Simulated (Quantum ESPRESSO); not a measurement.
# Worked example: self-consistent single point of YH3O3 (P6_3/m, 14 atoms in the cell) in Quantum ESPRESSO

Level of theory: PBEsol, GBRV 1.5 ultrasoft (PBESOL) pseudopotentials (plane waves; Quantum ESPRESSO).

The input file:

```fortran
&CONTROL
    calculation = 'scf',
    prefix = 'scf',
    outdir = './tmp',
    pseudo_dir = './',
    tprnfor = .true.,
    tstress = .true.,
/
&SYSTEM
    ibrav = 0,
    nat = 14,
    ntyp = 3,
    ecutwfc = 40,
    ecutrho = 320,
    occupations = 'fixed',
    nbnd = 36,
/
&ELECTRONS
    conv_thr = 1.0e-11,
    mixing_beta = 0.3,
/
ATOMIC_SPECIES
Y     88.9058  y_pbesol_v1.4.uspp.F.UPF
H      1.0080  h_pbesol_v1.4.uspp.F.UPF
O     15.9990  o_pbesol_v1.2.uspp.F.UPF
CELL_PARAMETERS {angstrom}
   6.363120250     0.000000000     0.000000000
  -3.181560125     5.510623784     0.000000000
   0.000000000     0.000000000     3.552610000
ATOMIC_POSITIONS {crystal}
Y     0.333333333    0.666666667    0.250000000
Y     0.666666667    0.333333333    0.750000000
H     0.861540000    0.140150000    0.250000000
H     0.138460000    0.859850000    0.750000000
H     0.721390000    0.861540000    0.750000000
H     0.278610000    0.138460000    0.250000000
H     0.859850000    0.721390000    0.250000000
H     0.140150000    0.278610000    0.750000000
O     0.603140000    0.688680000    0.750000000
O     0.396860000    0.311320000    0.250000000
O     0.914460000    0.603140000    0.250000000
O     0.085540000    0.396860000    0.750000000
O     0.311320000    0.914460000    0.750000000
O     0.688680000    0.085540000    0.250000000
K_POINTS {automatic}
3 3 5  0 0 0
```

Log, with long lists cut:

```
     Message from routine setup:
     using ibrav=0 with symmetry is DISCOURAGED, use correct ibrav instead
     G-vector sticks info
     --------------------
     sticks:   dense  smooth     PW     G-vecs:    dense   smooth      PW
     Sum        3205    1597    463                81315    28815    4497

     bravais-lattice index     =            0
     lattice parameter (alat)  =      12.0246  a.u.
     unit-cell volume          =     840.6496 (a.u.)^3
     number of atoms/cell      =           14
     number of atomic types    =            3
     number of electrons       =        64.00
     number of Kohn-Sham states=           36
     kinetic-energy cutoff     =      40.0000  Ry
     charge density cutoff     =     320.0000  Ry
     scf convergence threshold =      1.0E-11
     mixing beta               =       0.3000
     number of iterations used =            8  plain     mixing
     Exchange-correlation= SLA  PW   PSX  PSC
                           (   1   4  10   8   0   0   0)

     crystal axes: (cart. coord. in units of alat)
               a(1) = (   1.000000   0.000000   0.000000 )
               a(2) = (  -0.500000   0.866025   0.000000 )
               a(3) = (   0.000000   0.000000   0.558313 )

     reciprocal axes: (cart. coord. in units 2 pi/alat)
               b(1) = (  1.000000  0.577350 -0.000000 )
               b(2) = (  0.000000  1.154701  0.000000 )
               b(3) = (  0.000000 -0.000000  1.791111 )

     ./y_pbesol_v1.4.uspp.F.UPF
     Pseudo is Ultrasoft + core correction, Zval = 11.0
     Using radial grid of  885 points,  6 beta functions with:
     Q(r) pseudized with  8 coefficients,  rinner =    1.200   1.200   1.200
                                                       1.200   1.200

     ./h_pbesol_v1.4.uspp.F.UPF
     Pseudo is Ultrasoft, Zval =  1.0
     Using radial grid of  615 points,  2 beta functions with:
     Q(r) pseudized with  8 coefficients,  rinner =    0.700

     ./o_pbesol_v1.2.uspp.F.UPF
     Pseudo is Ultrasoft + core correction, Zval =  6.0
     Using radial grid of  737 points,  5 beta functions with:
     Q(r) pseudized with  8 coefficients,  rinner =    0.900   0.900   0.900
                                                       0.900   0.900

     atomic species   valence    mass     pseudopotential
     Y                11.00    88.90580     Y ( 1.00)
     H                 1.00     1.00800     H ( 1.00)
     O                 6.00    15.99900     O ( 1.00)

     12 Sym. Ops., with inversion, found ( 6 have fractional translation)

   Cartesian axes

     site n.     atom                  positions (alat units)
         1        Y      tau(   1) = (  -0.0000000   0.5773503   0.1395781  )
         2        Y      tau(   2) = (   0.5000000   0.2886751   0.4187344  )
         3        H      tau(   3) = (   0.7914650   0.1213735   0.1395781  )
         4        H      tau(   4) = (  -0.2914650   0.7446519   0.4187344  )
         5        H      tau(   5) = (   0.2906200   0.7461155   0.4187344  )
         6        H      tau(   6) = (   0.2093800   0.1199099   0.1395781  )
         7        H      tau(   7) = (   0.4991550   0.6247421   0.1395781  )
         8        H      tau(   8) = (   0.0008450   0.2412833   0.4187344  )
         9        O      tau(   9) = (   0.2588000   0.5964144   0.4187344  )
        10        O      tau(  10) = (   0.2412000   0.2696110   0.1395781  )
        11        O      tau(  11) = (   0.6128900   0.5223346   0.1395781  )
        12        O      tau(  12) = (  -0.1128900   0.3436908   0.4187344  )
        13        O      tau(  13) = (  -0.1459100   0.7919456   0.4187344  )
        14        O      tau(  14) = (   0.6459100   0.0740798   0.1395781  )

     number of k points=     9
                       cart. coord. in units 2pi/alat
        k(    1) = (   0.0000000   0.0000000   0.0000000), wk =   0.0444444
        k(    2) = (   0.0000000   0.0000000   0.3582223), wk =   0.0888889
        k(    3) = (   0.0000000   0.0000000   0.7164446), wk =   0.0888889
        k(    4) = (   0.0000000   0.3849002   0.0000000), wk =   0.2666667
        k(    5) = (   0.0000000   0.3849002   0.3582223), wk =   0.5333333
        k(    6) = (   0.0000000   0.3849002   0.7164446), wk =   0.5333333
        k(    7) = (   0.3333333   0.5773503   0.0000000), wk =   0.0888889
        k(    8) = (   0.3333333   0.5773503   0.3582223), wk =   0.1777778
        k(    9) = (   0.3333333   0.5773503   0.7164446), wk =   0.1777778

     Dense  grid:    81315 G-vectors     FFT dimensions: (  72,  72,  40)

     Smooth grid:    28815 G-vectors     FFT dimensions: (  50,  50,  30)

     Initial potential from superposition of free atoms

     starting charge      63.9917, renormalised to      64.0000

     Self-consistent Calculation

     iteration #  1     ecut=    40.00 Ry     beta= 0.30
     Davidson diagonalization with overlap
     ethr =  1.00E-02,  avg # of iterations =  2.0

     total energy              =    -386.38772008 Ry
     estimated scf accuracy    <       2.61142122 Ry

     iteration #  2     ecut=    40.00 Ry     beta= 0.30
     Davidson diagonalization with overlap
     ethr =  4.08E-03,  avg # of iterations =  2.0

     total energy              =    -386.71834027 Ry
     estimated scf accuracy    <       0.17043463 Ry

     iteration #  3     ecut=    40.00 Ry     beta= 0.30
     Davidson diagonalization with overlap
     ethr =  2.66E-04,  avg # of iterations =  4.3

     total energy              =    -386.74312648 Ry
     estimated scf accuracy    <       0.05557406 Ry

   [... 12 blocks of this kind left out ...]

     iteration # 16     ecut=    40.00 Ry     beta= 0.30
     Davidson diagonalization with overlap
     ethr =  1.17E-13,  avg # of iterations =  4.8

     total energy              =    -386.75070264 Ry
     estimated scf accuracy    <          1.4E-11 Ry

     iteration # 17     ecut=    40.00 Ry     beta= 0.30
     Davidson diagonalization with overlap
     ethr =  1.00E-13,  avg # of iterations =  1.0

     End of self-consistent calculation

          k = 0.0000 0.0000 0.0000 (  3565 PWs)   bands (ev):

   -34.2765 -34.2569 -14.8003 -14.8003 -14.4869 -14.4869 -14.1389 -14.0884
   -12.7595 -11.7025 -11.7025 -11.5291 -11.1956 -11.1956  -0.4474   0.0338
     0.0338   1.1121   1.1121   1.3630   2.3699   3.3903   3.6443   3.7212
     3.7212   4.1312   4.1312   4.3109   4.3109   4.8722   4.8722   5.6141
     9.2553  10.9654  11.5401  11.5401

          k = 0.0000 0.0000 0.3582 (  3595 PWs)   bands (ev):

   -34.2639 -34.2480 -14.6907 -14.6907 -14.5078 -14.4711 -14.4199 -14.4199
   -12.2856 -11.7655 -11.7655 -11.3430 -11.3430 -11.3424  -0.1602   0.1021
     0.1021   0.7990   0.7990   1.3044   2.4982   3.5230   3.6495   3.7864
     3.7864   3.8150   3.8150   4.4715   4.4715   4.8810   4.8810   4.9057
     9.9917  11.3252  11.5945  11.5945

   [... 7 blocks of this kind left out ...]

     highest occupied, lowest unoccupied level (ev):     5.6141    9.2553

!    total energy              =    -386.75070264 Ry
     estimated scf accuracy    <          3.5E-12 Ry

     The total energy is the sum of the following terms:
     one-electron contribution =    -122.01490513 Ry
     hartree contribution      =      92.87741852 Ry
     xc contribution           =    -102.20060489 Ry
     ewald contribution        =    -255.41261114 Ry

     convergence has been achieved in  17 iterations

     Forces acting on atoms (cartesian axes, Ry/au):

     atom    1 type  1   force =    -0.00000000    0.00000000    0.00000000
     atom    2 type  1   force =     0.00000000    0.00000000    0.00000000
     atom    3 type  2   force =     0.02032087    0.00844267   -0.00000000
     atom    4 type  2   force =    -0.02032087   -0.00844267   -0.00000000
     atom    5 type  2   force =     0.00284887    0.02181972    0.00000000
     atom    6 type  2   force =    -0.00284887   -0.02181972    0.00000000
     atom    7 type  2   force =    -0.01747200    0.01337706    0.00000000
     atom    8 type  2   force =     0.01747200   -0.01337706   -0.00000000
     atom    9 type  3   force =    -0.00921948   -0.02714391    0.00000000
     atom   10 type  3   force =     0.00921948    0.02714391    0.00000000
     atom   11 type  3   force =     0.01889758   -0.02155626   -0.00000000
     atom   12 type  3   force =    -0.01889758    0.02155626    0.00000000
     atom   13 type  3   force =     0.02811706    0.00558765    0.00000000
     atom   14 type  3   force =    -0.02811706   -0.00558765   -0.00000000

     Total force =     0.088521     Total SCF correction =     0.000002

          total   stress  (Ry/bohr**3)                   (kbar)     P=      -35.58
  -0.00017571  -0.00000000   0.00000000          -25.85       -0.00        0.00
  -0.00000000  -0.00017571   0.00000000           -0.00      -25.85        0.00
   0.00000000   0.00000000  -0.00037409            0.00        0.00      -55.03

   JOB DONE.
```

The run converged in 17 iterations.

The starting cell comes from a database of computed structures (which also holds hypothetical and non-ambient phases and stackings), without a prior relaxation at this level. With a pressure of about -4 GPa the cell is away from its equilibrium volume at this level.

Cost on one core of a shared machine: roughly 50 s.
